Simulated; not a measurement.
Base system: CaSe in the rock salt structure (space group Fm-3m, No. 225; a = 5.869 Å). Axes: x, y, z lie along the cube axes.

Method: PBEsol, scalar-relativistic without spin-orbit coupling.

Before the change:

The shortest interatomic distance is 293.4 pm. The valence-band top at Γ comes out as 0.00, 0.00, 0.00 eV.

One thing is altered: tensor shear ε_xy = +0.29 % (engineering shear γ = 0.0058), atoms relaxed at fixed cell.

Task: Estimate the effect on the shortest interatomic distance and valence-band top at Γ.

Result: The shortest interatomic distance stays 293.4 pm; the valence-band top at Γ (three highest levels, from the VBM) goes from 0.00, 0.00, 0.00 eV to 0.00, -0.02, -0.03 eV.

The levels and masses belong to the bands next to the band gap. The cells carry an imposed strain or load. No phonon test of stability was made.
